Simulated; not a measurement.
```yaml
crystal:
  lattice:
    - [-6.33395, 6.34237, 6.39021]
    - [6.33191, -6.32594, 6.37174]
    - [6.42099, 6.41304, -6.37379]
  atoms:
    - { symbol: Sn, position: [0.98605, 0.24648, 0.76367] }
    - { symbol: Sn, position: [0.02504, 0.51473, 0.51355] }
    - { symbol: Sn, position: [0.00685, 0.76342, 0.27914] }
    - { symbol: Sn, position: [0.26359, 0.99558, 0.76286] }
    - { symbol: Sn, position: [0.00015, 0.00251, 0.00084] }
    - { symbol: Pb, position: [0.25258, 0.26334, 0.51201] }
    - { symbol: Pb, position: [0.25551, 0.51660, 0.25772] }
    - { symbol: Sn, position: [0.48725, 0.75070, 0.76078] }
    - { symbol: Pb, position: [0.26696, 0.75539, 0.00568] }
    - { symbol: Pb, position: [0.50983, 0.99703, 0.50908] }
    - { symbol: Pb, position: [0.49825, 0.24822, 0.25306] }
    - { symbol: Pb, position: [0.75988, 0.49808, 0.76099] }
    - { symbol: Sn, position: [0.50384, 0.51147, 0.01390] }
    - { symbol: Sn, position: [0.76383, 0.77620, 0.51142] }
    - { symbol: Pb, position: [0.75681, 0.99285, 0.26144] }
    - { symbol: Sn, position: [0.76261, 0.26301, 0.00143] }
    - { symbol: Se, position: [0.49693, 0.74133, 0.23873] }
    - { symbol: Se, position: [0.48212, 0.98330, 0.98239] }
    - { symbol: Te, position: [0.49386, 0.24299, 0.74717] }
    - { symbol: Te, position: [0.74496, 0.49503, 0.23682] }
    - { symbol: Te, position: [0.49884, 0.50158, 0.49614] }
    - { symbol: Te, position: [0.73876, 0.74526, 0.98855] }
    - { symbol: Se, position: [0.76007, 0.00204, 0.73829] }
    - { symbol: Te, position: [0.99336, 0.24534, 0.23937] }
    - { symbol: Te, position: [0.75224, 0.24901, 0.49635] }
    - { symbol: Se, position: [0.98420, 0.47285, 0.98421] }
    - { symbol: Te, position: [0.99370, 0.74639, 0.73821] }
    - { symbol: Te, position: [0.23859, 0.99272, 0.24129] }
    - { symbol: Se, position: [0.99092, 0.98374, 0.48648] }
    - { symbol: Te, position: [0.24312, 0.24230, 0.98975] }
    - { symbol: Se, position: [0.25388, 0.51410, 0.73781] }
    - { symbol: Se, position: [0.23539, 0.74640, 0.49089] }
```

Calculation: PBE (plane waves to 420 eV, PAW). No spin–orbit coupling; with elements this heavy it can move edges by tenths of an eV. Its k-point mesh 3×3×3, Fermi–Dirac width 0.01 eV.

**Question.** Give the composition and order of this alloy cell, and its volume, bond lengths and gap.

**Answer.** A 32-atom cell of (Pb,Sn)(Se,Te) started in the rock salt structure, site fractions Pb 0.438, Sn 0.562, Se 0.438, Te 0.562, short-range order -0.06 among the nearest mixed sites of the first mixed sublattice (0 is random, a negative value favours unlike neighbours), space group P1 at the end. The cell is distorted, and the bond rows leave out the longer contacts between neighbours, so their averages are shorter than those over all six neighbours of each atom.
```
Item                                                                                                                                                                                                                                  Value
---------------------------------------------------------  --------------------------------------------------------------------------------------------------------------------------------------------------------------------------------
volume per atom                                                                                                                                                                                                                    32.44 Å³
Sn–Te bonds (within 1.22 times the sum of covalent radii)                                                                                                                                      3.190 Å on average, from 3.069 to 3.355 (26)
Pb–Te bonds (within 1.22 times the sum of covalent radii)                                                                                                                                      3.251 Å on average, from 3.162 to 3.411 (25)
Se–Sn bonds (within 1.22 times the sum of covalent radii)                                                                                                                                      2.898 Å on average, from 2.832 to 2.978 (13)
Pb–Se bonds (within 1.22 times the sum of covalent radii)                                                                                                                                      3.075 Å on average, from 2.985 to 3.225 (11)
check of the structure type                                not passed: over a tenth of the atoms count other neighbours than the ideal type within 1.2 times their shortest bond (scaled by covalent radii), so no mixing enthalpy is given
PBE gap over the mesh and listed points off it                                                                                                                                                                                      0.18 eV
```
